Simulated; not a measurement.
Input and output of a self-consistent single point for a (001) slab of SiC (cut from a parent of space group no. 216; 12 atoms in the cell).

Method of the run: PBE, PAW files (plane waves).

```yaml
crystal:
  lattice:
    - [3.14123, 0.00000, 0.00000]
    - [-3.14123, 3.14123, 0.00000]
    - [0.00000, 0.00000, 27.97350]
  atoms:
    - { symbol: C, position: [0.00000, 0.00000, 0.40272] }
    - { symbol: C, position: [0.00000, 0.50000, 0.32490] }
    - { symbol: C, position: [0.00000, 0.00000, 0.55837] }
    - { symbol: C, position: [0.00000, 0.50000, 0.48054] }
    - { symbol: C, position: [0.00000, 0.00000, 0.71401] }
    - { symbol: C, position: [0.00000, 0.50000, 0.63619] }
    - { symbol: Si, position: [0.50000, 0.50000, 0.36381] }
    - { symbol: Si, position: [0.50000, 0.00000, 0.28598] }
    - { symbol: Si, position: [0.50000, 0.50000, 0.51946] }
    - { symbol: Si, position: [0.50000, 0.00000, 0.44163] }
    - { symbol: Si, position: [0.50000, 0.50000, 0.67510] }
    - { symbol: Si, position: [0.50000, 0.00000, 0.59728] }
```

Reference input (self-consistent single point, DFT, PBE, plane waves, PAW files): basis.ecutwfc = 420 eV; kpoints.mp_grid.grid = 12 12 1; hamiltonian.xc = pbe; hamiltonian.pseudopotentials = {kind: paw} (the program's default PAW files); scf.occupations.method = cold; scf.occupations.width = 0.1 eV; efield.axis = 3; efield.dipole_correction = true. This run's input differs from it in these lines:

Input:
```diff
@@ -21,3 +21,3 @@
 kpoints:
-  mp_grid: { grid: [12, 12, 1] }
+  mp_grid: { grid: [3, 3, 1] }
 hamiltonian:
```

Output (repeated stretches shortened):

```
SCF iter   1: F=—  HF=-5326.319451 eV  |F-HF|=—  |Δ(HF+E_count)|=         —  Δρ=1.01e-1  dr2=1.29e2  ethr=3.10e-3  p=0.000 e·Å  D=1.89e-8 V/Å  ΔV_dip=-0.00 eV  dr2_dipole=8.33e1  V_vac-E_F(+/−)=8.00/8.00 eV  ⟨swp⟩=8.5  Hψ=966  notcnv=0  defer=7
all-band conjugate gradients solve this SCF's bands
efield: sawtooth ramp at fractional position 0.9500 (placed from the atoms, in the widest stretch of the axis that holds none …
   [... lines left out ...]
SCF iter 199: F=—  HF=-5315.825345 eV  |F-HF|=—  |Δ(HF+E_count)|=   1.28e-3  S|Δr|=    0.00e0  Δρ=4.73e-4  dr2=1.79e-2  ethr=1.74e-10  p=-0.081 e·Å  D=-5.29e-2 V/Å  ΔV_dip=1.48 eV  dr2_dipole=1.50e-2  V_vac-E_F(+/−)=7.35/5.87 eV  ⟨swp⟩=21.8  Hψ=1036 [...]
SCF iter 200: F=—  HF=-5315.826029 eV  |F-HF|=—  |Δ(HF+E_count)|=   6.84e-4  S|Δr|=    0.00e0  Δρ=2.77e-4  dr2=5.85e-3  ethr=1.74e-10  p=-0.084 e·Å  D=-5.48e-2 V/Å  ΔV_dip=1.53 eV  dr2_dipole=4.95e-3  V_vac-E_F(+/−)=7.36/5.82 eV  ⟨swp⟩=21.5  Hψ=934  notcnv=0
Error: did not converge after 200 iterations: dr2 = 5.85e-3 (threshold 1.00e-7), under the density mixer `msr1`, which `scf.mixing.algorithm: auto` chose by the deck's other keys (type `scf.mixing.algorithm: msr1` to keep it); raise `scf.max_iter`, which need not help a stalled SCF, or adjust the mixing (`scf.mixing`) or, under a smearing, its width (`scf.occupations.width`, in either direction: another width is another result); this SCF holds its density and magnetisation to the symmetry operations that it keeps, and cannot end on a state that breaks one of them: if the state sought breaks one, re-run with `crystal.symmetry.detect: false`, without `crystal.symmetry.time_reversal: [...]
```

The run ended unconverged after 200 iterations. 

The starting cell comes from a database of computed structures (which also holds hypothetical and non-ambient phases and stackings), without a prior relaxation at this level. The slab is cut from that crystal, and its faces are unrelaxed. Its lattice was rescaled in the plane by a random factor within 2.5 % of one.

Cost on one core of a shared machine: roughly 40 s.
